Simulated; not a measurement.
Base system: LaAlO3 (space group R-3c, No. 167; a = 5.3681 Å, c = 13.1098 Å (hexagonal axes)). Axes: x lies along a and z along c of the hexagonal cell.

Method: DFT with r2SCAN, PAW potentials and a 500 eV plane-wave cutoff, no spin-orbit coupling.

The change: a pure shear with ε_xz = ε_zx = -0.0139; the atoms relax in the strained cell.

Problem. Predict the stress tensor and what it implies for the stiffness.

Solution. Stress of the strained cell less that of the base (GPa, compression positive):
```
  -0.23    0.70    2.92
   0.70   -0.47    0.01
   2.92    0.01    1.13
```

Then −Δσ/γ with γ = 2ε = -0.0278 gives secant stiffness values (nonlinear terms included at this strain): C55 ≈ 105 GPa.

No phonon test of stability was made.
